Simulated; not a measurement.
Cell and atoms of amorphous Si24O51Al2: The frame is taken from the quench, at a set temperature of 300 K (mean kinetic temperature of the stretch 318 K), run with the CHGNet potential and a short-range wall. O atoms were pushed apart under 1.9 Å during the dynamics, to hinder bonds among them. The volume is set by the preparation, not predicted. It is a model cell: composition and starting density were chosen by hand, and all elements were melted together. The stretch lasted under a few ps.

```
CELL_PARAMETERS angstrom
     10.45876     0.00000     0.00000
      0.00000    10.45876     0.00000
      0.00000     0.00000    10.45876
ATOMIC_POSITIONS crystal
  Si 0.75060 0.44409 0.33351
  Si 0.48095 0.21114 0.63721
  Si 0.23738 0.36593 0.61233
  Si 0.08216 0.08738 0.44994
  Si 0.18102 0.33026 0.32227
  Si 0.60125 0.86349 0.97425
  Si 0.47600 0.14394 0.93819
  Si 0.33321 0.97082 0.56959
  Si 0.99670 0.00771 0.91808
  Si 0.12022 0.62170 0.70523
  Si 0.03560 0.18490 0.69679
  Si 0.46290 0.73860 0.43890
  Si 0.91856 0.64371 0.48112
  Si 0.96639 0.46184 0.12914
  Si 0.30105 0.80146 0.78598
  Si 0.59842 0.40525 0.91164
  Si 0.24428 0.97155 0.04546
  Si 0.66454 0.20178 0.44009
  Si 0.65970 0.92341 0.35171
  Si 0.70185 0.66823 0.93900
  Si 0.43308 0.84746 0.19016
  Si 0.87708 0.27770 0.91433
  Si 0.91998 0.84149 0.37862
  Si 0.96824 0.69325 0.94468
  O  0.83116 0.46230 0.19737
  O  0.35434 0.92941 0.71525
  O  0.60042 0.46418 0.29982
  O  0.70987 0.05403 0.42121
  O  0.37928 0.67141 0.81171
  O  0.08313 0.42183 0.23352
  O  0.17740 0.39101 0.46535
  O  0.31624 0.35277 0.25773
  O  0.14000 0.18188 0.34214
  O  0.17736 0.25119 0.69977
  O  0.20651 0.04918 0.53249
  O  0.17955 0.76548 0.68543
  O  0.29677 0.92269 0.18202
  O  0.36350 0.85809 0.47334
  O  0.77880 0.29597 0.38172
  O  0.02438 0.59821 0.58968
  O  0.38655 0.33884 0.61318
  O  0.53951 0.94619 0.25289
  O  0.05767 0.04973 0.77692
  O  0.24144 0.50743 0.67728
  O  0.95350 0.85369 0.91974
  O  0.98845 0.70266 0.34948
  O  0.86915 0.78727 0.52267
  O  0.08087 0.62942 0.85109
  O  0.83756 0.62892 0.87644
  O  0.53946 0.21422 0.34418
  O  0.43210 0.09409 0.54993
  O  0.61209 0.79697 0.43779
  O  0.47272 0.17848 0.78671
  O  0.44893 0.62506 0.54265
  O  0.94496 0.28727 0.76690
  O  0.62137 0.77533 0.84791
  O  0.46540 0.82246 0.04048
  O  0.34143 0.09850 0.00221
  O  0.96779 0.36047 0.00640
  O  0.88634 0.12130 0.94773
  O  0.24449 0.85993 0.93120
  O  0.98568 0.15816 0.54884
  O  0.97734 0.60809 0.07488
  O  0.42874 0.71604 0.28137
  O  0.63178 0.53629 0.99765
  O  0.09829 0.02562 0.03272
  O  0.73586 0.32718 0.90560
  O  0.70964 0.78238 0.05865
  O  0.58453 0.02758 0.96045
  O  0.62636 0.23825 0.58410
  O  0.50118 0.29839 0.98574
  O  0.53717 0.46575 0.78266
  O  0.01349 0.96512 0.38854
  O  0.80965 0.53840 0.44750
  O  0.79405 0.86882 0.28622
  Al 0.47574 0.35080 0.27439
  Al 0.43211 0.56227 0.69569
```

Method: PBE, scalar-relativistic without spin-orbit coupling (plane waves to 420 eV, PAW). Sampling: the zone centre alone; Fermi-Dirac width 0.02 eV; no spin polarisation.

Question: What static pressure (without the ions' kinetic part) does the frame have on this sampling and cutoff?

Answer: -1.29 GPa

Question: Give the forces on the atoms.

Answer: 
| atom | Fx | Fy | Fz |
|---|---|---|---|
| Si1 | 0.68 | -0.28 | -0.56 |
| Si2 | -0.18 | -0.13 | -0.22 |
| Si3 | -1.64 | -0.68 | -1.74 |
| Si4 | 0.44 | -0.34 | -0.25 |
| Si5 | -1.75 | 1.28 | -0.89 |
| Si6 | -1.18 | 2.95 | 0.92 |
| Si7 | -0.03 | 0.00 | 0.12 |
| Si8 | 0.80 | 2.23 | -0.69 |
| Si9 | -0.61 | 0.53 | -0.45 |
| Si10 | 1.59 | 0.78 | -1.29 |
| Si11 | 0.03 | -0.76 | 0.15 |
| Si12 | 0.62 | 0.69 | -0.50 |
| Si13 | 0.59 | -0.30 | 0.60 |
| Si14 | 1.99 | -0.84 | 0.53 |
| Si15 | -1.97 | 0.64 | 2.14 |
| Si16 | -0.07 | 0.37 | 0.43 |
| Si17 | 1.04 | 0.92 | -3.10 |
| Si18 | -0.15 | 0.04 | -2.87 |
| Si19 | 0.35 | -1.28 | 0.04 |
| Si20 | -0.64 | -0.58 | 1.13 |
| Si21 | 0.42 | -0.69 | 1.27 |
| Si22 | 1.95 | -1.77 | -1.64 |
| Si23 | -0.90 | 0.99 | 0.13 |
| Si24 | -0.17 | -0.36 | -1.83 |
| O25 | -1.40 | -0.29 | 1.51 |
| O26 | 0.54 | -0.44 | 1.03 |
| O27 | -0.78 | -0.16 | -0.11 |
| O28 | -0.24 | -0.60 | 0.46 |
| O29 | 0.00 | 0.87 | -0.53 |
| O30 | -0.88 | -0.41 | -0.65 |
| O31 | 0.58 | -0.17 | 2.30 |
| O32 | 1.02 | 0.03 | -0.50 |
| O33 | -0.41 | 0.14 | -1.10 |
| O34 | 0.13 | 1.12 | -0.81 |
| O35 | -0.84 | -1.08 | 0.31 |
| O36 | 0.94 | -0.22 | 0.29 |
| O37 | -0.96 | -0.03 | 0.37 |
| O38 | 0.32 | -1.10 | -0.60 |
| O39 | -0.57 | 0.01 | 0.61 |
| O40 | -1.40 | -0.87 | -0.59 |
| O41 | 2.34 | -0.47 | -0.57 |
| O42 | 0.39 | 0.00 | -0.36 |
| O43 | -0.85 | -0.07 | 0.44 |
| O44 | -0.97 | 1.64 | 1.20 |
| O45 | 0.26 | -0.97 | 0.63 |
| O46 | 0.33 | -0.40 | -0.43 |
| O47 | -0.20 | 0.45 | -0.07 |
| O48 | -0.95 | -0.41 | 1.45 |
| O49 | 0.13 | 0.79 | 0.25 |
| O50 | -0.02 | 0.76 | -0.10 |
| O51 | 0.15 | -0.80 | 0.36 |
| O52 | -0.88 | 0.62 | 0.28 |
| O53 | 0.18 | -0.46 | -0.25 |
| O54 | 0.21 | 0.01 | -0.50 |
| O55 | -1.19 | 0.09 | 1.12 |
| O56 | 0.24 | -0.71 | -0.83 |
| O57 | 0.32 | -0.24 | 0.39 |
| O58 | -0.42 | -0.83 | 0.16 |
| O59 | 0.19 | 0.79 | 1.21 |
| O60 | 0.12 | -0.47 | -0.07 |
| O61 | 0.45 | -0.30 | -1.07 |
| O62 | 0.02 | 0.37 | 1.03 |
| O63 | 0.93 | 1.36 | -0.04 |
| O64 | -0.09 | 0.60 | 0.49 |
| O65 | 0.12 | 0.55 | -0.78 |
| O66 | 0.81 | 0.08 | 1.34 |
| O67 | -1.91 | 0.54 | -0.38 |
| O68 | 0.18 | -0.46 | -0.99 |
| O69 | 0.37 | -1.10 | -0.14 |
| O70 | -0.36 | 0.53 | 1.37 |
| O71 | 0.84 | -0.15 | 0.70 |
| O72 | 0.38 | -0.67 | -0.19 |
| O73 | -0.39 | -0.72 | -0.66 |
| O74 | 0.01 | -0.17 | -0.28 |
| O75 | 0.62 | 0.39 | 0.61 |
| Al76 | 1.87 | -0.19 | 0.89 |
| Al77 | -0.45 | -0.20 | 0.42 |
(forces in eV/Å)
